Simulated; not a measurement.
Unnamed-code run on BAsO4 (I-4, 6 atoms in the cell): self-consistent single point.

Level of theory: PBEsol, default PAW files made with PBE (plane waves; the unnamed code).

```
CELL_PARAMETERS angstrom
     -2.27805     2.27805     3.45464
      2.27805    -2.27805     3.45464
      2.27805     2.27805    -3.45464
ATOMIC_POSITIONS crystal
  B  0.25000 0.75000 0.50000
  As 0.00000 0.00000 0.00000
  O  0.14392 0.02663 0.43559
  O  0.97337 0.40896 0.11729
  O  0.59104 0.70833 0.56441
  O  0.29167 0.85608 0.88271
```

Reference input (self-consistent single point, DFT, HSE06, plane waves, default PAW files made with PBE): basis.ecutwfc = 420 eV; kpoints.mp_grid.grid = 5 5 5; hamiltonian.xc = hse06; hamiltonian.pseudopotentials = {kind: paw} (the program's default PAW files); scf.occupations.method = fixed. This run's input differs from it in these lines:

Unnamed-code input:
```diff
@@ -18,3 +18,3 @@
 hamiltonian:
-  xc: hse06
+  xc: pbesol
   pseudopotentials:
```

Output, abridged:

```
SCF iter   1: F=—  HF=-7209.308895 eV  |F-HF|=—  |Δ(HF+E_count)|=         —  Δρ=1.23e-2  dr2=8.16e-2  ethr=1.77e-3  ⟨swp⟩=5.0  Hψ=2315  notcnv=0  defer=79
all-band conjugate gradients solve this SCF's bands
preconditioner: auto → none
SCF iter   2: F=—  HF=-7209.289590 eV  |F-HF|=—  |Δ(HF+E_count)|=   1.93e-2  Δρ=5.15e-3  dr2=1.44e-2  ethr=1.94e-4  ⟨swp⟩=2.1  Hψ=1080  notcnv=0  defer=82
SCF iter   3: F=—  HF=-7209.285037 eV  |F-HF|=—  |Δ(HF+E_count)|=   4.55e-3  Δρ=7.86e-4  dr2=2.03e-4  ethr=3.43e-5  ⟨swp⟩=2.1  Hψ=825  notcnv=0  defer=84
SCF iter   4: F=—  HF=-7209.285200 eV  |F-HF|=—  |Δ(HF+E_count)|=   1.63e-4  Δρ=2.54e-4  dr2=1.99e-5  ethr=4.84e-7  ⟨swp⟩=2.8  Hψ=975  notcnv=0  defer=84
SCF iter   5: F=—  HF=-7209.285230 eV  |F-HF|=—  |Δ(HF+E_count)|=   3.04e-5  Δρ=6.32e-5  dr2=1.07e-6  ethr=4.74e-8  ⟨swp⟩=2.0  Hψ=730  notcnv=0  defer=41
SCF iter   6: F=-7209.285232 eV  HF=-7209.285232 eV  |F-HF|=5.45e-8  |Δ(HF+E_count)|=   2.06e-6  Δρ=9.85e-6  dr2=2.12e-8  ethr=2.38e-10  ⟨swp⟩=11.2  Hψ=2882  notcnv=0
SCF 1 converged in 6 iterations: F = -7209.285232 eV  dr2 = 2.12e-8
Free energy (F): -7209.285232 eV
Internal energy: -7209.285232 eV  (E = F + TS)
E sigma→0 (E₀):  -7209.285232 eV
Fermi energy:    3.054474 eV
--- Forces (eV/Å), atoms counted from 1 ---
  atom   1  B      0.00000000    -0.00000000     0.00000000
  atom   2  As    -0.00000000     0.00000000     0.00000000
  atom   3  O     -0.43989670    -0.02478378    -0.04860492
  atom   4  O     -0.02478378     0.43989670     0.04860492
  atom   5  O      0.43989670     0.02478378    -0.04860492
  atom   6  O      0.02478378    -0.43989670     0.04860492
--- Stress (GPa, compression-positive) ---
       -5.888737       0.000028       0.000000
       -0.000028      -5.888737      -0.000000
        0.000000      -0.000000      -5.721916
  P = ⅓ Tr σ = -5.8331 GPa (-58.331 kbar)
  The stress holds the Pulay correction. Without it, at fixed plane waves, as pw.x and ABINIT print it: P = -6.5786 GPa
```

The run converged in 6 iterations. Against the reference run the pressure goes from -9.55 to -5.83 GPa, the largest force goes from 0.952 to 0.443 eV/Å and the gap on the mesh goes from 6.358 to 4.312 eV.

The starting cell comes from a database of computed structures (which also holds hypothetical and non-ambient phases and stackings), without a prior relaxation at this level. Its lattice was rescaled by a random factor within 2.5 % of one. With a pressure of about -6 GPa the cell is away from its equilibrium volume at this level. The unnamed code's pressure includes its estimate of the finite-basis (Pulay) stress. Without the estimate this run gives -6.58 GPa.
